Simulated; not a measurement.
Starting structure for O on the (0001) surface of alpha quartz (every outer O closed by H; a constructed slab, bottom: O), one in a cell of 22 Å², started at the site 'top O'.

Host crystal: alpha quartz, with a band gap (PBE, scalar-relativistic without spin-orbit coupling).

```xyz
22
Lattice="5.0211 0.0000 0.0000 -2.5106 4.3484 0.0000 0.0000 0.0000 30.5000" Properties=species:S:1:pos:R:3 pbc="T T T"
O      1.0839     3.5127    10.6099
O      1.3380     0.7784    10.7492
Si     1.0925     2.1638    11.5712
O     -0.4198     1.9726    12.1494
O      2.1200     2.4633    12.8055
Si    -1.4039     2.2753    13.4079
O     -0.8921     3.6150    14.1668
O      3.5810     1.0468    14.4764
Si     2.5945     0.0017    15.2426
O      1.0708     3.3049    16.0082
O      1.6192     0.7368    16.3190
Si     1.1073     2.0768    17.0772
O     -0.3901     1.8889    17.6796
O      2.0913     2.3801    18.3357
Si    -1.4174     2.1887    18.9139
O     -1.1718     3.5740    19.7359
O      3.5950     0.8396    19.8751
H      1.9388     3.9866    10.5500
H      2.2083     0.3214    10.6551
H     -0.3015     4.0311    19.8298
H      4.4500     0.3659    19.9347
O      3.5950     0.8396    21.2147
```

Computed with PBE (plane waves to 420 eV, PAW).

Set-up: 22 atoms, 9.4 Å thick at the start with caps and adatoms under the adsorbate (thin: gaps and levels are the slab's own); mesh 5x5x1; 0.01 eV smearing; dipole correction on; 10 atoms held, the rest relaxed; no symmetry held; spin-polarised, no spin-orbit, no U, no dispersion correction. Held atoms (counted from 1): 1, 2, 3, 4, 5, 6, 7, 8, 18, 19.

Task: Which atoms move most when this structure relaxes, how far, and what energy is gained?

Result: the energy falls by 3.45 eV; the adsorbate took H from the surface, giving HO. The run ends with a moment of 0.0 μB a cell. At the end it is bonded to O. In PBE this state lies 0.07 eV over the lowest of the starts that converged ('top H', where the adsorbate took H from the surface, giving HO). Moves over a fifth of the largest (Å, atoms counted from 1):

```
atom     Δx     Δy     Δz
----  -----  -----  -----
H21    1.02  -0.59  -0.08
H20    0.25   0.45   0.92
O22   -0.49  -0.01  -0.19
O17    0.35   0.00  -0.06
```

Path of the relaxation:

```
step  E − E_final (eV)  largest force component (eV/Å)
----  ----------------  ------------------------------
1                3.452                           7.265
4                1.789                           1.849
7                1.141                           0.766
11               0.854                           0.224
14               0.531                           1.559
17               0.066                           0.669
20               0.004                           0.128
23               0.000                           0.025
```
